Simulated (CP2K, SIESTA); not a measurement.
A SIESTA input for a self-consistent single point of GaAgSe₂ (P1, 8 atoms in the cell) (DFT, GGA PBE, numerical atomic orbitals TZP, PseudoDojo PBE standard norm-conserving potentials (rewritten from UPF to PSML)):

```
# files in the folder: Ga.psml Ag.psml Se.psml (PseudoDojo PBE standard)
SystemName  GaAgSe2
SystemLabel GaAgSe2

NumberOfAtoms                8
NumberOfSpecies              3
%block ChemicalSpeciesLabel
  1 31 Ga
  2 47 Ag
  3 34 Se
%endblock ChemicalSpeciesLabel
LatticeConstant              1.0 Ang
%block LatticeVectors
    -2.992350000    2.992350000    5.548845000
     2.992350000   -2.992350000    5.548845000
     2.992350000    2.992350000   -5.548845000
%endblock LatticeVectors
AtomicCoordinatesFormat      Ang
%block AtomicCoordinatesAndAtomicSpecies
     3.041149244   -0.016015057    2.816305182  1
    -0.006337797   -0.010748521    5.625086130  1
    -0.010503148   -0.024531285   -0.028432282  2
    -0.026422450    3.041616050    2.725448394  2
     1.516998764    1.321077640    4.178840718  3
     4.329538452    1.514395419    1.392366127  3
     1.448845000    1.696605595   -1.465644174  3
    -1.316215071    1.454653151    6.951393258  3
%endblock AtomicCoordinatesAndAtomicSpecies

XC.functional                GGA
XC.authors                   PBE
PAO.BasisSize                TZP
PAO.EnergyShift              0.005 Ry
MeshCutoff                   350 Ry
%block kgrid.MonkhorstPack
    3   0   0  0.0
    0   3   0  0.0
    0   0   3  0.0
%endblock kgrid.MonkhorstPack
OccupationFunction           FD
ElectronicTemperature        580.23 K

MaxSCFIterations             150
SCF.Mixer.Method             Pulay
SCF.Mixer.Weight             0.1
SCF.Mixer.History            6
SCF.DM.Tolerance             1.0E-04
Diag.ParallelOverK           true
WriteForces                  true
Charge.Mulliken              end
```

**Question.** Translate this input to CP2K.

**Answer.** This is the input that was run; spellings and numerical settings could be chosen otherwise.

```
&GLOBAL
  PROJECT calc
  RUN_TYPE ENERGY_FORCE
  PRINT_LEVEL MEDIUM
&END GLOBAL
&FORCE_EVAL
  METHOD Quickstep
  STRESS_TENSOR ANALYTICAL
  &DFT
    BASIS_SET_FILE_NAME BASIS_MOLOPT_UZH
    POTENTIAL_FILE_NAME POTENTIAL_UZH
    &QS
      METHOD GPW
      EPS_DEFAULT 1E-11
    &END QS
    &MGRID
      CUTOFF 600
      REL_CUTOFF 60
      NGRIDS 5
    &END MGRID
    &SCF
      SCF_GUESS ATOMIC
      EPS_SCF 1E-6
      MAX_SCF 100
      ADDED_MOS 12
      &DIAGONALIZATION
        ALGORITHM STANDARD
      &END DIAGONALIZATION
      &MIXING
        METHOD BROYDEN_MIXING
        ALPHA 0.4
        NBUFFER 8
        BETA 1
      &END MIXING
      &SMEAR ON
        METHOD FERMI_DIRAC
        ELECTRONIC_TEMPERATURE [K] 580.23
      &END SMEAR
    &END SCF
    &KPOINTS
      SCHEME MONKHORST-PACK 3 3 3
    &END KPOINTS
    &XC
      &XC_FUNCTIONAL PBE
      &END XC_FUNCTIONAL
    &END XC
    &PRINT
      &MO
        EIGENVALUES T
        OCCUPATION_NUMBERS T
        NDIGITS 8
        FILENAME mo
        &EACH
          QS_SCF 0
        &END EACH
        ADD_LAST NUMERIC
      &END MO
      &MULLIKEN ON
      &END MULLIKEN
    &END PRINT
  &END DFT
  &SUBSYS
    &CELL
      A 6.97839500 0.00000000 0.00000000
      B 1.84589200 6.72983500 0.00000000
      C -4.41214400 -3.36491800 4.23182200
      PERIODIC XYZ
    &END CELL
    &COORD
      SCALED
      Ga       0.25109800     0.76192800     0.50547800
      Ga       0.50507400     0.50581100    -0.00285500
      Ag      -0.00666100    -0.00431700    -0.00585400
      Ag       0.75381900     0.24117200     0.50381700
      Se       0.59729300     0.63003000     0.47422200
      Se       0.37850900     0.84889900     0.97647900
      Se       0.15142300     0.11002400     0.52558200
      Se       0.86944400     0.40645200     0.02313200
    &END COORD
    &KIND Ga
      BASIS_SET DZVP-MOLOPT-PBE-GTH-q13
      POTENTIAL GTH-PBE-q13
    &END KIND
    &KIND Ag
      BASIS_SET DZVP-MOLOPT-PBE-GTH-q11
      POTENTIAL GTH-PBE-q11
    &END KIND
    &KIND Se
      BASIS_SET DZVP-MOLOPT-PBE-GTH-q6
      POTENTIAL GTH-PBE-q6
    &END KIND
  &END SUBSYS
  &PRINT
    &FORCES ON
    &END FORCES
    &STRESS_TENSOR ON
    &END STRESS_TENSOR
  &END PRINT
&END FORCE_EVAL
```

Basis, cutoffs, solver keys and any potentials are the target program's own. This input uses DFT PBE, GPW, DZVP-MOLOPT-PBE-GTH basis, GTH-PBE potentials (POTENTIAL_UZH).

The starting cell comes from a database of computed structures (which also holds hypothetical and non-ambient phases and stackings), without a prior relaxation at this level. For this run, on top of that: atoms moved at random.
